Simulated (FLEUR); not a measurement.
## A self-consistent single point of ZrC (I4mm, 2 atoms in the cell) with FLEUR

Method of the run: PBE, all-electron FLAPW (FLEUR), scalar-relativistic valence run with FLEUR.

The input file:

Input of the input generator:

```
scf ZrC
&input film=f /
0.0000000000 4.4541789620 4.4541789620
4.4541789620 0.0000000000 4.4541789620
4.4541789620 4.4541789620 -0.0000000000
1.0
1.0 1.0 1.0

2
40 0.0106060000 0.0106060000 -0.0106060000
6 0.5000000000 0.5000000000 0.5000000000

&comp jspins=1 /
&kpt div1=6 div2=6 div3=6 gamma=t /
&end /
```

```xml
<?xml version="1.0" encoding="UTF-8" standalone="no"?>
<fleurInput fleurInputVersion="0.39">
   <comment>
      scf ZrC                                                                                             
   </comment>
   <calculationSetup>
      <cutoffs Kmax="4.1" Gmax="14.3" GmaxXC="14.3" numbands="0"/>
      <scfLoop itmax="80" minDistance="0.00001" maxIterBroyd="15" imix="Anderson" alpha="0.05" precondParam="0.0" spinf="2.0"/>
      <coreElectrons ctail="T" frcor="F" kcrel="0" coretail_lmax="0"/>
      <xcFunctional name="pbe" relativisticCorrections="F"/>
      <magnetism jspins="1"/>
      <soc l_soc="F" theta="0.0" phi="0.0" spav="F"/>
      <expertModes spex="0" secvar="F"/>
      <geometryOptimization l_f="T" forcealpha="1.0" forcemix="BFGS" epsdisp="0.00001" epsforce="0.00001"/>
      <ldaU l_linMix="F" mixParam="0.05" spinf="1.0"/>
   </calculationSetup>
   <cell>
      <bzIntegration valenceElectrons="16.0" mode="hist" fermiSmearingEnergy="0.00367493">
         <kPointListSelection listName="default-1"/>
         <!-- k-points included here -->
         <xi:include xmlns:xi="http://www.w3.org/2001/XInclude" href="kpts.xml"> </xi:include>
      </bzIntegration>
      <!-- symmetry operations included here -->
      <xi:include xmlns:xi="http://www.w3.org/2001/XInclude" href="sym.xml"> </xi:include>
      <bulkLattice scale="1.0">
         <bravaisMatrix>
            <row-1>    0.0000000000000000     4.4541789620000003     4.4541789620000003</row-1>
            <row-2>    4.4541789620000003     0.0000000000000000     4.4541789620000003</row-2>
            <row-3>    4.4541789620000003     4.4541789620000003     0.0000000000000000</row-3>
         </bravaisMatrix>
      </bulkLattice>
   </cell>
   <atomSpecies>
      <species name="Zirconium (Zr)" element="Zr" atomicNumber="40">
         <mtSphere radius="2.55" gridPoints="899" logIncrement="0.014"/>
         <atomicCutoffs lmax="10" lnonsphr="8"/>
         <electronConfig flipSpins="F">
            <coreConfig>(1s1/2) (2s1/2) (2p1/2) (2p3/2) (3s1/2) (3p1/2) (3p3/2) (3d3/2) (3d5/2)</coreConfig>
            <valenceConfig>(4s1/2) (4p1/2) (4p3/2) (5s1/2) (4d3/2) (4d5/2)</valenceConfig>
            <stateOccupation state="(4d3/2)" spinUp="0.4" spinDown="0.4"/>
            <stateOccupation state="(4d5/2)" spinUp="0.6" spinDown="0.6"/>
         </electronConfig>
         <energyParameters s="5" p="5" d="4" f="4"/>
         <lo type="SCLO" l="0" n="4" eDeriv="0"/>
         <lo type="SCLO" l="1" n="4" eDeriv="0"/>
      </species>
      <species name="Carbon (C)" element="C" atomicNumber="6">
         <mtSphere radius="1.43" gridPoints="507" logIncrement="0.02"/>
         <atomicCutoffs lmax="6" lnonsphr="4"/>
         <electronConfig flipSpins="F">
            <coreConfig>(1s1/2)</coreConfig>
            <valenceConfig>(2s1/2) (2p1/2) (2p3/2)</valenceConfig>
            <stateOccupation state="(2p1/2)" spinUp="0.3333333333333" spinDown="0.3333333333333"/>
            <stateOccupation state="(2p3/2)" spinUp="0.6666666666667" spinDown="0.6666666666667"/>
         </electronConfig>
         <energyParameters s="2" p="2" d="3" f="4"/>
      </species>
   </atomSpecies>
   <atomGroups>
      <atomGroup species="Zirconium (Zr)">
         <relPos label="                   1">.0106060000 .0106060000 -.0106060000</relPos>
         <force calculate="T" relaxXYZ="TTT"/>
      </atomGroup>
      <atomGroup species="Carbon (C)">
         <relPos label="                   2">1.000/2.000 1.000/2.000 1.000/2.000</relPos>
         <force calculate="T" relaxXYZ="TTT"/>
      </atomGroup>
   </atomGroups>
   <output dos="F" band="F" slice="F">
      <checks vchk="F" cdinf="F"/>
      <bandDOS minEnergy="-.5*Htr" maxEnergy="0.5*Htr" sigma="0.015" storeEVData="T"/>
      <vacuumDOS vacdos="F" integ="F" star="F" nstars="0" locx1="0.0" locy1="0.0" locx2="0.0" locy2="0.0" nstm="0" tworkf="0.0"/>
      <unfoldingBand unfoldBand="F" supercellX="1" supercellY="1" supercellZ="1"/>
      <plotting iplot="0" polar="F">
         <plot TwoD="T" vec1="  1.0  0.0  0.0" vec2="  0.0  1.0  0.0" vec3="  0.0  0.0  1.0" zero="  0.0  0.0  0.0" file="plot"/>
      </plotting>
      <chargeDensitySlicing numkpt="0" minEigenval="0.0" maxEigenval="0.0" nnne="0" pallst="F"/>
      <specialOutput eonly="F"/>
      <magneticCircularDichroism mcd="F" energyLo="-10.0" energyUp="0.0"/>
   </output>
  <!-- We include the file relax.xml here to enable relaxations (see documentation) -->
  <xi:include xmlns:xi="http://www.w3.org/2001/XInclude" href="relax.xml"> <xi:fallback/> </xi:include>
</fleurInput>
```

The program printed (abridged):

```
      Welcome to FLEUR        (www.flapw.de)
      MaX-Release 8.1          (www.max-centre.eu)

 ========== k-point set info ==========
 Selected k-point list: default-1
 k-point list type: mesh
 6 x 6 x 6
 Number of k points: 30

 ------------Calculation Setup---------------------------
           1           2           3           5           6          10          15          30
 Number of basis functions:          224
 Iteration:     1   Distance:      21.52423178 me/bohr^3
 Iteration:     2   Distance:      17.83216519 me/bohr^3
 Iteration:     3   Distance:       6.02511956 me/bohr^3
 Iteration:     4   Distance:       4.59367789 me/bohr^3
 Iteration:     5   Distance:       0.83384613 me/bohr^3
 Iteration:     6   Distance:       0.26738813 me/bohr^3
   [... 4 lines left out ...]
 Iteration:    11   Distance:       0.00309553 me/bohr^3
 Iteration:    12   Distance:       0.00024410 me/bohr^3
 Iteration:    13   Distance:       0.00004487 me/bohr^3
 Iteration:    14   Distance:       0.00004602 me/bohr^3
 Iteration:    15   Distance:       0.00000861 me/bohr^3
 Reset of history

 Run finished successfully
 Stop message:
   Structural relaxation: new displacements generated

[file out, last iteration]
             iter=     16
          p o t e n t i a l   g e n e r a t o r
[...]
          integral of pseudo charge density inside the slab=        0.000000   0.000000
     coulomb potential in the interstitial region:
          density-coulomb potential integrals
          total density-coulomb potenti    -5744.8537050890
          density-effective potential integrals for spin  1
          total density-effective poten   -5.9008105853E+03
          charge density-energy density integrals
          total charge density-energy d   -1.1976366065E+02
 Updated energy parameters for spin:           1
  Atom    1 5s branch from -1.28 to  2.43 htr. ; e_l =  0.3228
  Atom    1 5p branch from -0.41 to  3.07 htr. ; e_l =  0.4324
  Atom    1 4d branch from -5.74 to  0.94 htr. ; e_l =  0.4432
  Atom    1 4f branch from -9.99 to  2.31 htr. ; e_l =  0.6824
  Atom    1 4s branch from-14.19 to -1.28 htr. ; e_l(l -1.3271
  Atom    1 4p branch from-10.99 to -0.41 htr. ; e_l(l -0.5237
  Atom    2 2s branch from -9.29 to  2.33 htr. ; e_l = -0.1048
  Atom    2 2p branch from -9.99 to  2.08 htr. ; e_l =  0.1074
  Atom    2 3d branch from -9.99 to  6.25 htr. ; e_l =  0.3210
  Atom    2 4f branch from -9.99 to 10.44 htr. ; e_l =  0.4810
[...]
 fermi energy and band-weighting factors:
at   0.00000   0.00000   0.00000   k-weight:    0.004630
   13 eigenvalues :
   -1.330715   -0.511809   -0.511809   -0.511739    0.023491    0.465371    0.465371    0.471052
    0.478492    0.487199    0.487199    0.540785    0.544293
   [... 2 blocks of this kind left out ...]

[...]
FERMIE:
          first approx. to ef    (T=0)  :   0.431715 htr   (energy of the highest occ. eigenvalue)
          number of occ. states  (T=0)  :        237
          first approx. to seigv (T=0)  :  -3.523978 htr
          sum of weights of occ. states :   8.000000
          sum of semicore charge        :   0.000000 e
FERHIS:  Fermi-Energy by histogram:
          bandgap                     :   0.008271 htr
          charge neutrality (T=0)     :   0.000000    (zero if the highest occ. eigenvalue is "entirely" occupied)
     EF_NEWTON:  Adjust Fermi-Energy by Newton-Method.
               Number of iterations needed  :   4
               The error in the weight is   : -0.77279E-11
               The error in ef is           :  0.15947E-11 htr
     -->  new fermi energy            :   0.437594 htr
          valence charge              :  16.000000 e
          actual charge blw ef-8kt    :  15.703704 e
          actual charge blw ef+8kt    :  16.000000 e
          number of occ. states       :       245
          sum of the valence weights  :    8.000000
          entropy         :   0.121197 *kb htr/K =   0.00000 htr/K
          sum of val. single particle energies:        -3.5237120364 htr
 Direct bandgap for spin            1 :    1.4283399235228256E-002  Htr
 at k-point           14  with k-vector   0.16666666666666666       0.16666666666666666        0.0000000000000000
          valence density: spin= 1
[...]
     l-like charge
     atom     s        p        d        f        total
 -->  1    2.17903  6.12884  1.57505  0.06547    9.96388
 -->  2    0.79826  1.33787  0.00563  0.00044    2.14226
          total charge for spin  1=   16.000000
          interst. charge =       3.893866
          mt charge=              9.963876    2.142258
          total charge  =   16.000000
          z= 40.     r(1)=  0.884280E-05     dx= 0.014000     m.t.index= 899
               n    l     j    energy       weight
               1.   0.   0.5 -654.0908      2.0000
               2.   0.   0.5  -90.0296      2.0000
               2.   1.   0.5  -82.3529      2.0000
   [... 6 lines left out ...]
          atom type    1  (spin 1)
          kinetic energy=  0.365031780334E+04     sum of the eigenvalues= -0.212145104168E+04
          0.00000416  electrons lost from core.
          z=  6.     r(1)=  0.575806E-04     dx= 0.020000     m.t.index= 507
               n    l     j    energy       weight
               1.   0.   0.5   -9.2958      2.0000
          atom type    2  (spin 1)
          kinetic energy=  0.319250695076E+02     sum of the eigenvalues= -0.185915095098E+02
          0.00009004  electrons lost from core.
          total charge for spin  1=   46.000000
          interst. charge =       3.893960
          mt charge=             37.963872    4.142168
          total charge  =   46.000000
          zc=    46.000000     qfix=    1.000000
     t o t a l  e n e r g y
          sum of eigenvalues =             -2143.5662632212
          density-coulomb potential int    -5744.8537050890
          density-effective potential i    -5900.8105852767
          charge density-ex.-corr.energ     -119.7636606462
          el.-nucl. inter. diff. m.t.       4332.9854910573
          Madelung term for atom type:       -23.2797418279
          el.-nucl. inter. diff. m.t.         41.6513300344
          Madelung term for atom type:        -4.5160244712
 ---->    total energy=                    -3637.3787785259 htr
 ---->    (input%tkb*entropy) TS=              0.0004453899 htr
 ---->    free energy=                     -3637.3792239158 htr
      extrapolation for T->0
 ---->    total electron energy=           -3637.3790012208 htr
 ***** TOTAL FORCES ON ATOMS *****
 TOTAL FORCE FOR ATOM TYPE=  1  X=  0.000   Y=  0.000   Z=  0.094
                       FX_TOT= 0.000000 FY_TOT= 0.000000 FZ_TOT=-0.005915
 TOTAL FORCE FOR ATOM TYPE=  2  X=  4.454   Y=  4.454   Z=  4.454
                       FX_TOT= 0.000000 FY_TOT= 0.000000 FZ_TOT= 0.005888
```

The run converged in 15 iterations. FLEUR gives forces in its relaxation mode, with a further iteration, so its stop message speaks of a relaxation.

The starting cell has typed, rounded lattice constants, without a prior relaxation at this level. Its lattice was rescaled by up to half a per cent. One atom was moved a little off its site on purpose. Values depend on the basis (sphere radii, cutoffs, local orbitals), which need not be converged. The log's line on a gap gives a spacing of levels on this mesh, which the program prints for metals too.

Cost on one core of a shared machine: roughly 50 s.
